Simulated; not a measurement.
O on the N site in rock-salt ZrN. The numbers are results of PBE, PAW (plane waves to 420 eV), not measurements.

The input as run:

Input:
```yaml
crystal:
  lattice:
    - [9.18938578, 0.0, 0.0]
    - [0.0, 9.18938578, 0.0]
    - [0.0, 0.0, 9.18938578]
  atoms:
    - { symbol: Zr, position: [0.0, 0.0, 0.0] }
    - { symbol: Zr, position: [0.0, 0.25, 0.25] }
    - { symbol: Zr, position: [0.25, 0.0, 0.25] }
    - { symbol: Zr, position: [0.25, 0.25, 0.0] }
    - { symbol: O, position: [0.0, 0.0, 0.25] }
    - { symbol: N, position: [0.0, 0.25, 0.0] }
    - { symbol: N, position: [0.25, 0.0, 0.0] }
    - { symbol: N, position: [0.25, 0.25, 0.25] }
    - { symbol: Zr, position: [0.0, 0.0, 0.5] }
    - { symbol: Zr, position: [0.0, 0.25, 0.75] }
    - { symbol: Zr, position: [0.25, 0.0, 0.75] }
    - { symbol: Zr, position: [0.25, 0.25, 0.5] }
    - { symbol: N, position: [0.0, 0.0, 0.75] }
    - { symbol: N, position: [0.0, 0.25, 0.5] }
    - { symbol: N, position: [0.25, 0.0, 0.5] }
    - { symbol: N, position: [0.25, 0.25, 0.75] }
    - { symbol: Zr, position: [0.0, 0.5, 0.0] }
    - { symbol: Zr, position: [0.0, 0.75, 0.25] }
    - { symbol: Zr, position: [0.25, 0.5, 0.25] }
    - { symbol: Zr, position: [0.25, 0.75, 0.0] }
    - { symbol: N, position: [0.0, 0.5, 0.25] }
    - { symbol: N, position: [0.0, 0.75, 0.0] }
    - { symbol: N, position: [0.25, 0.5, 0.0] }
    - { symbol: N, position: [0.25, 0.75, 0.25] }
    - { symbol: Zr, position: [0.0, 0.5, 0.5] }
    - { symbol: Zr, position: [0.0, 0.75, 0.75] }
    - { symbol: Zr, position: [0.25, 0.5, 0.75] }
    - { symbol: Zr, position: [0.25, 0.75, 0.5] }
    - { symbol: N, position: [0.0, 0.5, 0.75] }
    - { symbol: N, position: [0.0, 0.75, 0.5] }
    - { symbol: N, position: [0.25, 0.5, 0.5] }
    - { symbol: N, position: [0.25, 0.75, 0.75] }
    - { symbol: Zr, position: [0.5, 0.0, 0.0] }
    - { symbol: Zr, position: [0.5, 0.25, 0.25] }
    - { symbol: Zr, position: [0.75, 0.0, 0.25] }
    - { symbol: Zr, position: [0.75, 0.25, 0.0] }
    - { symbol: N, position: [0.5, 0.0, 0.25] }
    - { symbol: N, position: [0.5, 0.25, 0.0] }
    - { symbol: N, position: [0.75, 0.0, 0.0] }
    - { symbol: N, position: [0.75, 0.25, 0.25] }
    - { symbol: Zr, position: [0.5, 0.0, 0.5] }
    - { symbol: Zr, position: [0.5, 0.25, 0.75] }
    - { symbol: Zr, position: [0.75, 0.0, 0.75] }
    - { symbol: Zr, position: [0.75, 0.25, 0.5] }
    - { symbol: N, position: [0.5, 0.0, 0.75] }
    - { symbol: N, position: [0.5, 0.25, 0.5] }
    - { symbol: N, position: [0.75, 0.0, 0.5] }
    - { symbol: N, position: [0.75, 0.25, 0.75] }
    - { symbol: Zr, position: [0.5, 0.5, 0.0] }
    - { symbol: Zr, position: [0.5, 0.75, 0.25] }
    - { symbol: Zr, position: [0.75, 0.5, 0.25] }
    - { symbol: Zr, position: [0.75, 0.75, 0.0] }
    - { symbol: N, position: [0.5, 0.5, 0.25] }
    - { symbol: N, position: [0.5, 0.75, 0.0] }
    - { symbol: N, position: [0.75, 0.5, 0.0] }
    - { symbol: N, position: [0.75, 0.75, 0.25] }
    - { symbol: Zr, position: [0.5, 0.5, 0.5] }
    - { symbol: Zr, position: [0.5, 0.75, 0.75] }
    - { symbol: Zr, position: [0.75, 0.5, 0.75] }
    - { symbol: Zr, position: [0.75, 0.75, 0.5] }
    - { symbol: N, position: [0.5, 0.5, 0.75] }
    - { symbol: N, position: [0.5, 0.75, 0.5] }
    - { symbol: N, position: [0.75, 0.5, 0.5] }
    - { symbol: N, position: [0.75, 0.75, 0.75] }
  host:
    repeats: [2, 2, 2]
    atoms:
      - { symbol: Zr, position: [0.0, 0.0, 0.0] }
      - { symbol: Zr, position: [0.0, 0.5, 0.5] }
      - { symbol: Zr, position: [0.5, 0.0, 0.5] }
      - { symbol: Zr, position: [0.5, 0.5, 0.0] }
      - { symbol: N, position: [0.0, 0.0, 0.5] }
      - { symbol: N, position: [0.0, 0.5, 0.0] }
      - { symbol: N, position: [0.5, 0.0, 0.0] }
      - { symbol: N, position: [0.5, 0.5, 0.5] }
basis:
  ecutwfc: 420
  ecutrho_ratio: 4
  xc_grid: 2
kpoints:
  mp_grid: { grid: [4, 4, 4], shift: [0.5, 0.5, 0.5] }
hamiltonian:
  xc: pbe
  dispersion: none
  pseudopotentials: { kind: paw }
scf:
  n_extra_bands: 64
  occupations: { method: fermi_dirac, width: 0.05 }
relax:
  f_tol: 0.02
  max_steps: 90
checkpoint:
  write: qp0m0.run
  write_every: 1000
output:
  forces: true
```

Program output, shortened and rounded:

```
Relaxation: its limit of steps is 90 (relax.max_steps)
WARN dft: RAYON_NUM_THREADS=4 ignored (pool sized by the plan → 4); use --threads N
Pseudopotentials: kind: paw
Pseudopotential: Zr, paw, valence charge 12
Pseudopotential: O, paw, valence charge 6
Pseudopotential: N, paw, valence charge 5
Functional definition: PBE
Crystal: 64 atoms, lattice volume = 775.996 Å³
Basis set: ecut = 420 eV, 15203 PW (Γ), exchange–correlation on 128×128×128 points (8 copies of the dense FFT grid, shifted against one another)
Bands: 337, of which v1, the nominal top of the filled ones, is band 273 counted from 1 (272 counted from 0)
Symmetry: 48 space group operations
Space group: Pm-3m (ITA 221), of the structure as read, at distance tolerance 9.2e-5 Å
k-points: 4 of 64
Initial density: superposition of atomic densities (neutral atoms: chi_scale 0, normalization atom), corrected by the library's trained network
Initial wavefunctions: pseudopotential atomic-orbital guess
Eigensolver: davidson
Functional: x = pbe(κ = 0.804, μ = 0.219515), c = pbe(β = 0.066725)
SCF iter   1: F=—  HF=-146464.448541 eV  |F-HF|=—  |Δ(HF+E_count)|=         —  Δρ=1.82e-3  dr2=1.32e-1  ethr=1.77e-3  ⟨swp⟩=5.0  Hψ=4794  notcnv=0  defer=53
all-band conjugate gradients solve this SCF's bands
preconditioner: auto → Kerker (q_TF=auto, 2.572 Å⁻¹)
SCF iter   2: F=—  HF=-146464.409194 eV  |F-HF|=—  |Δ(HF+E_count)|=   3.93e-2  Δρ=7.91e-4  dr2=3.59e-2  ethr=2.43e-5  ⟨swp⟩=2.2  Hψ=2203  notcnv=0  defer=109
SCF iter   3: F=—  HF=-146464.407212 eV  |F-HF|=—  |Δ(HF+E_count)|=   1.98e-3  Δρ=3.75e-4  dr2=6.34e-3  ethr=6.59e-6  ⟨swp⟩=2.0  Hψ=1458  notcnv=0  defer=109
SCF iter   4: F=—  HF=-146464.401385 eV  |F-HF|=—  |Δ(HF+E_count)|=   5.83e-3  Δρ=1.82e-4  dr2=5.05e-4  ethr=1.16e-6  ⟨swp⟩=2.0  Hψ=1789  notcnv=0  defer=109
SCF iter   5: F=—  HF=-146464.401282 eV  |F-HF|=—  |Δ(HF+E_count)|=   1.03e-4  Δρ=5.78e-5  dr2=4.06e-5  ethr=9.26e-8  ⟨swp⟩=2.0  Hψ=2173  notcnv=0  defer=109
SCF iter   6: F=-146464.401278 eV  HF=-146464.401280 eV  |F-HF|=2.44e-6  |Δ(HF+E_count)|=   1.56e-6  Δρ=2.70e-5  dr2=4.49e-6  ethr=1.83e-9  ⟨swp⟩=4.0  Hψ=3998  notcnv=0
SCF 1 converged in 6 iterations: F = -146464.401278 eV  dr2 = 4.49e-6
relax step   1: F+E_penalty+E_count = -146464.40127793 eV  Δ(F+E_penalty+E_count) = +0.000e0 eV  Δτ_max = 0.0000 Å  (6 SCF iters, dr2 threshold 1.00e-5 eV, accepted)
relax step   2: F+E_penalty+E_count = -146464.59979762 eV  Δ(F+E_penalty+E_count) = -1.985e-1 eV  Δτ_max = 0.0615 Å  (7 SCF iters, dr2 threshold 4.74e-5 eV, accepted)
relax step   3: F+E_penalty+E_count = -146464.63343678 eV  Δ(F+E_penalty+E_count) = -3.364e-2 eV  Δτ_max = 0.0259 Å  (8 SCF iters, dr2 threshold 2.73e-6 eV, accepted)
relax step   4: F+E_penalty+E_count = -146464.63493179 eV  Δ(F+E_penalty+E_count) = -1.495e-3 eV  Δτ_max = 0.0048 Å  (8 SCF iters, accepted)
relax step   5: F+E_penalty+E_count = -146464.63509786 eV  Δ(F+E_penalty+E_count) = -1.661e-4 eV  Δτ_max = 0.0013 Å  (6 SCF iters, accepted)
the relaxation is at rest under the 48 symmetry operations that the run kept from its start: a minimum is not shown …
SCF converged after 6 iterations
Free energy (F): -146464.635098 eV
Harris-Foulkes:  -146464.635098 eV  (|F-HF|=9.20e-9)
Internal energy: -146464.477467 eV  (E = F + TS)
E sigma→0 (E₀):  -146464.556283 eV
Entropy (-TS):   -0.157630 eV (-2.463 meV/atom)
Fermi energy:    17.616480 eV
--- Per-component energies (eV) ---
  E_band       = -896.064827
  E_kinetic    = 14996.427993
  E_local      = -20185.981766  (includes V_loc(G=0)·N_el)
  E_nonlocal   = 3945.738210
  E_hartree    = 6093.878338
  E_xc         = -7187.278402
  E_vxc        = -8677.755559  (∫ρ·V_xc dr)
  E_paw        = -98604.703753  (= ΣΔE_a)
  E_vpaw       = -3162.257474  (= ΣTr[D̂ρ^β])
  E_aug_tail   = 0.006150  (compensation charges beyond the density's cutoff)
  E_ewald      = -45522.564237
  E_smearing   = -0.157630  (= −TS)
  E_closure    = 0.000000  (closes the sum)
  Σ components = -146464.635098   (vs F -146464.635098, Δ=0.00e0)
  [band-id]    e_kinetic+e_local+e_nonlocal+2·e_hartree+e_vxc+e_vpaw+e_augmentation_tail = -896.065771   (vs E_band -896.064827, Δ=-9.44e-4)
--- Band table ---
  band table: none
--- Relaxed structure (5 steps of the walk, 5 accepted, 0 SCFs on fresh bases) ---
  F+E_penalty+E_count = -146464.63509786 eV 
  atoms:
    - { symbol: Zr, position: [1.48125e-19, 9.33734e-20, -0.009373] }
    - { symbol: Zr, position: [1.48125e-19, 0.259373, 0.25] }
    - { symbol: Zr, position: [0.259373, 9.33734e-20, 0.25] }
    - { symbol: Zr, position: [0.249864, 0.249864, 0.000136] }
    - { symbol: O, position: [1.48125e-19, 9.33734e-20, 0.25] }
    - { symbol: N, position: [1.48125e-19, 0.249158, 0.000842] }
    - { symbol: N, position: [0.249158, 9.33734e-20, 0.000842] }
    - { symbol: N, position: [0.249158, 0.249158, 0.25] }
    - { symbol: Zr, position: [1.48125e-19, 9.33734e-20, 0.509373] }
    - { symbol: Zr, position: [1.48125e-19, 0.251155, 0.75] }
    - { symbol: Zr, position: [0.251155, 9.33734e-20, 0.75] }
    - { symbol: Zr, position: [0.249864, 0.249864, 0.499864] }
    - { symbol: N, position: [1.48125e-19, 9.33734e-20, 0.75] }
    - { symbol: N, position: [1.48125e-19, 0.249158, 0.499158] }
    - { symbol: N, position: [0.249158, 9.33734e-20, 0.499158] }
    - { symbol: N, position: [0.250191, 0.250191, 0.75] }
    - { symbol: Zr, position: [1.48125e-19, 0.5, -0.001155] }
    - { symbol: Zr, position: [1.48125e-19, 0.740627, 0.25] }
    - { symbol: Zr, position: [0.251155, 0.5, 0.25] }
    - { symbol: Zr, position: [0.249864, 0.750136, 0.000136] }
    - { symbol: N, position: [1.48125e-19, 0.5, 0.25] }
    - { symbol: N, position: [1.48125e-19, 0.750842, 0.000842] }
    - { symbol: N, position: [0.250191, 0.5, -0.000191] }
    - { symbol: N, position: [0.249158, 0.750842, 0.25] }
    - { symbol: Zr, position: [1.48125e-19, 0.5, 0.501155] }
    - { symbol: Zr, position: [1.48125e-19, 0.748845, 0.75] }
    - { symbol: Zr, position: [0.250332, 0.5, 0.75] }
    - { symbol: Zr, position: [0.249864, 0.750136, 0.499864] }
    - { symbol: N, position: [1.48125e-19, 0.5, 0.75] }
    - { symbol: N, position: [1.48125e-19, 0.750842, 0.499158] }
    - { symbol: N, position: [0.250191, 0.5, 0.500191] }
    - { symbol: N, position: [0.250191, 0.749809, 0.75] }
    - { symbol: Zr, position: [0.5, 9.33734e-20, -0.001155] }
    - { symbol: Zr, position: [0.5, 0.251155, 0.25] }
    - { symbol: Zr, position: [0.740627, 9.33734e-20, 0.25] }
    - { symbol: Zr, position: [0.750136, 0.249864, 0.000136] }
    - { symbol: N, position: [0.5, 9.33734e-20, 0.25] }
    - { symbol: N, position: [0.5, 0.250191, -0.000191] }
    - { symbol: N, position: [0.750842, 9.33734e-20, 0.000842] }
    - { symbol: N, position: [0.750842, 0.249158, 0.25] }
    - { symbol: Zr, position: [0.5, 9.33734e-20, 0.501155] }
    - { symbol: Zr, position: [0.5, 0.250332, 0.75] }
    - { symbol: Zr, position: [0.748845, 9.33734e-20, 0.75] }
    - { symbol: Zr, position: [0.750136, 0.249864, 0.499864] }
    - { symbol: N, position: [0.5, 9.33734e-20, 0.75] }
    - { symbol: N, position: [0.5, 0.250191, 0.500191] }
    - { symbol: N, position: [0.750842, 9.33734e-20, 0.499158] }
    - { symbol: N, position: [0.749809, 0.250191, 0.75] }
    - { symbol: Zr, position: [0.5, 0.5, -0.000332] }
    - { symbol: Zr, position: [0.5, 0.748845, 0.25] }
    - { symbol: Zr, position: [0.748845, 0.5, 0.25] }
    - { symbol: Zr, position: [0.750136, 0.750136, 0.000136] }
    - { symbol: N, position: [0.5, 0.5, 0.25] }
    - { symbol: N, position: [0.5, 0.749809, -0.000191] }
    - { symbol: N, position: [0.749809, 0.5, -0.000191] }
    - { symbol: N, position: [0.750842, 0.750842, 0.25] }
    - { symbol: Zr, position: [0.5, 0.5, 0.500332] }
    - { symbol: Zr, position: [0.5, 0.749668, 0.75] }
    - { symbol: Zr, position: [0.749668, 0.5, 0.75] }
    - { symbol: Zr, position: [0.750136, 0.750136, 0.499864] }
    - { symbol: N, position: [0.5, 0.5, 0.75] }
    - { symbol: N, position: [0.5, 0.749809, 0.500191] }
    - { symbol: N, position: [0.749809, 0.5, 0.500191] }
    - { symbol: N, position: [0.749809, 0.749809, 0.75] }
```
